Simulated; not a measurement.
**BAs: response to strain**

The parent structure is BAs in the zinc blende structure (space group F-43m, No. 216; a = 4.8093 Å). Axes: x, y, z lie along the cube axes.

Strains are applied to the cell and any free atomic positions relax.

All numbers come from PBE (PAW; 420 eV plane waves; no SOC).

Candidates:
(a) uniaxial strain ε_zz = +2.00 %
(b) uniaxial strain ε_zz = +1.00 %
(c) uniaxial strain ε_zz = +1.50 %
(d) uniaxial strain ε_zz = −2.00 %
(e) uniaxial strain ε_zz = −2.50 %

Before the change:

* **Band gap**: 1.21 eV

Order them by band gap, lowest first.

(e) uniaxial strain ε_zz = −2.50 % (0.80 eV), (d) uniaxial strain ε_zz = −2.00 % (0.88 eV), (a) uniaxial strain ε_zz = +2.00 % (1.08 eV), (c) uniaxial strain ε_zz = +1.50 % (1.11 eV), (b) uniaxial strain ε_zz = +1.00 % (1.15 eV)

Whether these cells are dynamically stable was not tested.
